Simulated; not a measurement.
## PbF4 (I4/mmm, No. 139)

The numbers are results of PBE (PAW), not measurements.

Settings: plane-wave cutoff 520 eV, scalar-relativistic PAW data made under PBE.

Cell: relaxed at this level.

```json
{
  "equilibrium_lattice_constant_a": "4.379 Å",
  "lattice_parameter_c": "8.938 Å"
}
```

Note: the cell is over a tenth larger than the published one: the level's own overestimate first of all, though another phase or state, or a fault of the published cell, is possible.

Spin–orbit coupling is not included; it can shift volumes and moduli of such heavy elements.

Cost on a shared machine: around 4 core-minutes (rough).
